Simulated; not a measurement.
# ferroelectric LiNbO3: the defect Ni_Li

Level of theory: PBE, PAW (plane waves to 420 eV). The supercell holds 120 host sites (2×2×1 repeats of a cell of 30 atoms), with a 2×2×2 Γ-centred k-point sampling for the final energies. Site at the start: the Li site. Finite-size correction: monopole term and site-potential alignment. Dielectric constants: PBE linear response of the host. Host gap at this level: 3.53 eV. Finite-size and sampling errors can reach tenths of an eV here. PBE underestimates the host's gap, which shifts levels and can delocalise carriers. Spin–orbit coupling is left out, and no Hubbard U is applied to the open shells. Each state is the lowest found from its start. Only charge +1 was tried in two spin states; charge 0 was started at 1 μB alone and charge −1 was run only without spin polarisation, so their 0.00 eV compares with no other spin state, and a magnetic −1 state could lie lower and shift ε(0/−1).

Charges with a result: +1, 0, −1. Others weren't obtained, and one of them could lie lower, also by skipping a charge.

```json
[
 {"charge": "+1", "moment (μB)": "2.0", "point group": "C3", "largest move off a lattice site (Å)": "0.18", "image correction with alignment (eV)": "0.17", "above the lowest spin state (eV)": "0.00"},
 {"charge": "+1†", "moment (μB)": "not spin-polarised", "point group": "–", "largest move off a lattice site (Å)": "0.20", "image correction with alignment (eV)": "0.17", "above the lowest spin state (eV)": "1.01"},
 {"charge": "0", "moment (μB)": "1.0", "point group": "C1", "largest move off a lattice site (Å)": "0.19", "image correction with alignment (eV)": "0.00", "above the lowest spin state (eV)": "0.00"},
 {"charge": "−1", "moment (μB)": "not spin-polarised", "point group": "C1", "largest move off a lattice site (Å)": "0.90", "image correction with alignment (eV)": "-0.10", "above the lowest spin state (eV)": "0.00"}
]
```

† A state of higher energy that isn't settled.

Point groups are those of the whole cell at tolerances of 0.03 and 0.1 Å ("near" where only the looser one holds); none is given for unsettled states.

Transition levels above the valence-band maximum: ε(+1/0) = 3.04 eV; ε(0/−1) = 3.24 eV. On the lower envelope of the bound states, inside the gap: (+1/0) at 3.04 eV; (0/−1) at 3.24 eV.

Flagged in the runs: a host whose relaxation on this sampling wasn't shown to rest, a strain field that reaches the edge of the cell.

All states together cost around 10 core-hours (rough).
